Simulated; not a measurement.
Start from TaS$_{2}$ in the CdI2 type structure (space group P-3m1, No. 164; a = 3.329 Å, c = 5.786 Å; layered, stacked along the Cartesian z axis).

The values are results of an electronic-structure code, PBE-D3(BJ), PAW, cutoff 420 eV, without spin-orbit coupling, earlier PAW set, not measurements.

Base values:

* **c/a ratio**: 1.738
* **Lattice parameter a**: 3.329 Å

Now apply this change: O takes the place of S on all its sites, then cell and atoms are relaxed.

Tabulated Pauling electronegativity and covalent radius: S 2.58, 1.05 Å; O 3.44, 0.66 Å.

**Question.** How does this affect the c/a ratio and lattice parameter a?

**Answer.** The c/a ratio falls by 0.164, from 1.738 to 1.574; the lattice parameter a drops by 0.300 Å to 3.029 Å.

Whether these cells are dynamically stable was not tested. As relaxed here, TaO2 is a hypothetical phase, not in the database extracts checked. No Hubbard U is applied, and correlation can decide whether such a compound is a metal. The final runs are not spin-polarised. An odd electron count without spin: TaO2 and TaS2.
